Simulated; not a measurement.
Li$_{2}$S (Fm-3m), PBEsol, rigid bands run with an electronic-structure code: N_c = 2.00e19 cm⁻³ at 300 K and an electron conductivity mass of 0.399 mₑ.

Task: For 1e16 electrons per cm³ at 300 K, place the Fermi level, estimate the Seebeck coefficient of a parabolic band with constant τ, and give mobility and conductivity for τ = 50 fs.

Result: The level lies k_BT ln(N_c/n) = 0.196 eV below the conduction-band minimum. S ≈ −(k_B/e)[ln(N_c/n) + 5/2] = -870 μV/K, against -869 μV/K from the full bands (mean over directions). μ = eτ/m = 220 cm²/(V·s) and σ = neμ = 0.353 S/cm. τ is assumed, not computed.

Band transport and this doping are assumed; polarons and phonon drag are left out. Spin-orbit coupling is left out.

Formula and space group known from diffraction (Crystallography Open Database), not checked to be the room-temperature form: Li2S (Fm-3m).
